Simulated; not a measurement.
Start from Co in the hcp (Mg type) structure (space group P6_3/mmc, No. 194; a = 2.4936 Å, c = 4.0367 Å; ferromagnetic; relaxed with 0.1 eV smearing). Axes: x lies along a and z along c of the hexagonal cell.

Level of theory: PBE, without spin-orbit coupling, earlier PAW set.

Now apply this change: uniaxial strain ε_yy = −5.57 %, all other strain components held at zero, atoms relaxed at fixed cell.

Task: What does the calculation give for the stress after the change?

Result: The stress (xx, yy, zz, yz, xz, xy; compression positive) amounts to (12.2, 24.8, 7.0, 0.0, 0.0, 0.0) GPa.

Task: What does the calculation give for the energy relative to the base after the change?

Result: The energy grows by 43 meV/atom.

Task: What happens to the largest internal atomic displacement?

Result: The largest internal atomic displacement is 0.031 Å.

Other magnetic orders, which the real material may have, were not ruled out. Whether these cells are dynamically stable was not tested.
